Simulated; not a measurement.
An input for (ScN)6/(ZrN)6 rock salt (001) superlattice on ZrN -1.0%:

Input:
```yaml
crystal:
  lattice:
    - [3.21782829, 0.0, 0.0]
    - [0.0, 3.21782829, 0.0]
    - [0.0, 0.0, 27.336097159]
  atoms:
    - { symbol: Sc, position: [0.0, 0.0, 0.0] }
    - { symbol: N, position: [0.5, 0.5, 0.0] }
    - { symbol: Sc, position: [0.5, 0.5, 0.0820918] }
    - { symbol: N, position: [0.0, 0.0, 0.0820918] }
    - { symbol: Sc, position: [0.0, 0.0, 0.1641836] }
    - { symbol: N, position: [0.5, 0.5, 0.1641836] }
    - { symbol: Sc, position: [0.5, 0.5, 0.2462754] }
    - { symbol: N, position: [0.0, 0.0, 0.2462754] }
    - { symbol: Sc, position: [0.0, 0.0, 0.3283671] }
    - { symbol: N, position: [0.5, 0.5, 0.3283671] }
    - { symbol: Sc, position: [0.5, 0.5, 0.4104589] }
    - { symbol: N, position: [0.0, 0.0, 0.4104589] }
    - { symbol: Zr, position: [0.0, 0.0, 0.4937923] }
    - { symbol: N, position: [0.5, 0.5, 0.4937923] }
    - { symbol: Zr, position: [0.5, 0.5, 0.5783671] }
    - { symbol: N, position: [0.0, 0.0, 0.5783671] }
    - { symbol: Zr, position: [0.0, 0.0, 0.662942] }
    - { symbol: N, position: [0.5, 0.5, 0.662942] }
    - { symbol: Zr, position: [0.5, 0.5, 0.7475169] }
    - { symbol: N, position: [0.0, 0.0, 0.7475169] }
    - { symbol: Zr, position: [0.0, 0.0, 0.8320918] }
    - { symbol: N, position: [0.5, 0.5, 0.8320918] }
    - { symbol: Zr, position: [0.5, 0.5, 0.9166667] }
    - { symbol: N, position: [0.0, 0.0, 0.9166667] }
basis:
  ecutwfc: 420
  ecutrho_ratio: 4
  xc_grid: 2
kpoints:
  mp_grid: { grid: [12, 12, 2] }
hamiltonian:
  xc: pbe
  dispersion: none
  pseudopotentials: { kind: paw }
scf:
  n_extra_bands: 30
  occupations: { method: fermi_dirac, width: 0.05 }
output:
  forces: true
  stress: true
relax:
  f_tol: 0.02
  max_steps: 60
  cell: { fix: [a, b, angles], stress_tol: 0.08 }
```

Calculation: PBE (plane waves to 420 eV, PAW). No spin–orbit coupling. Its k-point mesh 12×12×2, Fermi–Dirac width 0.05 eV.

Q: What does the end of the output print (band table and long remarks left out, numbers rounded to eight decimals)?

A: 
```
SCF converged after 7 iterations
Free energy (F): -42569.991435 eV
Harris-Foulkes:  -42569.991435 eV  (|F-HF|=3.06e-10)
Internal energy: -42569.953828 eV  (E = F + TS)
E sigma→0 (E₀):  -42569.972631 eV
Entropy (-TS):   -0.037608 eV (-1.567 meV/atom)
Fermi energy:    15.480205 eV
--- Per-component energies (eV) ---
  E_band       = -757.112170
  E_kinetic    = 5172.207544
  E_local      = -8583.616501  (includes V_loc(G=0)·N_el)
  E_nonlocal   = 1489.181307
  E_hartree    = 2716.720279
  E_xc         = -2347.436565
  E_vxc        = -2878.314938  (∫ρ·V_xc dr)
  E_paw        = -24971.890829  (= ΣΔE_a)
  E_vpaw       = -1390.011247  (= ΣTr[D̂ρ^β])
  E_aug_tail   = 0.001318  (compensation charges beyond the density's cutoff)
  E_ewald      = -16045.120380
  E_smearing   = -0.037608  (= −TS)
  E_closure    = 0.000000  (closes the sum)
  Σ components = -42569.991435   (vs F -42569.991435, Δ=0.00e0)
--- Forces (eV/Å), atoms counted from 1 ---
  atom   1  Sc     0.00000000     0.00000000    -0.00067523
  atom   2  N      0.00000000     0.00000000     0.00020348
  atom   3  Sc    0.00000000     0.00000000    -0.00032582
  atom   4  N      0.00000000     0.00000000     0.00048606
  atom   5  Sc     0.00000000     0.00000000    -0.00393673
  atom   6  N      0.00000000     0.00000000     0.00101224
  atom   7  Sc     0.00000000     0.00000000     0.00393673
  atom   8  N     0.00000000     0.00000000    -0.00101224
  atom   9  Sc     0.00000000     0.00000000     0.00032582
  atom  10  N      0.00000000     0.00000000    -0.00048606
  atom  11  Sc     0.00000000     0.00000000     0.00067523
  atom  12  N      0.00000000     0.00000000    -0.00020348
  atom  13  Zr     0.00000000     0.00000000    -0.00065588
  atom  14  N      0.00000000     0.00000000    -0.00052640
  atom  15  Zr     0.00000000     0.00000000     0.00519293
  atom  16  N      0.00000000     0.00000000    -0.00395289
  atom  17  Zr     0.00000000     0.00000000    -0.00043989
  atom  18  N      0.00000000     0.00000000     0.00342296
  atom  19  Zr     0.00000000     0.00000000     0.00043989
  atom  20  N      0.00000000     0.00000000    -0.00342296
  atom  21  Zr     0.00000000     0.00000000    -0.00519293
  atom  22  N      0.00000000     0.00000000     0.00395289
  atom  23  Zr    0.00000000     0.00000000     0.00065588
  atom  24  N      0.00000000     0.00000000     0.00052640
  max |Σ_I F_I| component: 3.25e-19 eV/Å
--- Stress (GPa, compression-positive) ---
        0.918997       0.000000       0.000000
        0.000000       0.918997       0.000000
        0.000000       0.000000       0.018286
  P = ⅓ Tr σ = 0.6188 GPa (6.188 kbar)
--- Relaxed structure (5 steps of the walk, 5 accepted, 1 SCFs on fresh bases) ---
  F+E_penalty+E_count = -42569.99143523 eV   max|allowed force component| = 5.193e-3 eV/Å   (the final SCF, on the basis selected at the relaxed cell)
  cell:  # Å, volume = 282.7853 Å³
    - [3.21782829, 0.0, 0.0]
    - [0.0, 3.21782829, 0.0]
    - [0.0, 0.0, 27.31059123]
  atoms:
    - { symbol: Sc, position: [0.0, 0.0, 0.00159754] }
    - { symbol: N, position: [0.50000000, 0.50000000, -0.00117827] }
    - { symbol: Sc, position: [0.50000000, 0.50000000, 0.08300582] }
    - { symbol: N, position: [0.0, 0.0, 0.08157677] }
    - { symbol: Sc, position: [0.0, 0.0, 0.16446512] }
    - { symbol: N, position: [0.50000000, 0.50000000, 0.16399659] }
    - { symbol: Sc, position: [0.50000000, 0.50000000, 0.24599381] }
    - { symbol: N, position: [0.0, 0.0, 0.24646234] }
    - { symbol: Sc, position: [0.0, 0.0, 0.32745312] }
    - { symbol: N, position: [0.50000000, 0.50000000, 0.32888216] }
    - { symbol: Sc, position: [0.50000000, 0.50000000, 0.40886140] }
    - { symbol: N, position: [0.0, 0.0, 0.41163721] }
    - { symbol: Zr, position: [0.0, 0.0, 0.49302353] }
    - { symbol: N, position: [0.50000000, 0.50000000, 0.49323962] }
    - { symbol: Zr, position: [0.50000000, 0.50000000, 0.57872610] }
    - { symbol: N, position: [0.0, 0.0, 0.57819506] }
    - { symbol: Zr, position: [0.0, 0.0, 0.66263402] }
    - { symbol: N, position: [0.50000000, 0.50000000, 0.66330435] }
    - { symbol: Zr, position: [0.50000000, 0.50000000, 0.74782491] }
    - { symbol: N, position: [0.0, 0.0, 0.74715459] }
    - { symbol: Zr, position: [0.0, 0.0, 0.83173283] }
    - { symbol: N, position: [0.50000000, 0.50000000, 0.83226387] }
    - { symbol: Zr, position: [0.50000000, 0.50000000, 0.91743541] }
    - { symbol: N, position: [0.0, 0.0, 0.91721931] }
```

Cost: very roughly 12 core-minutes.
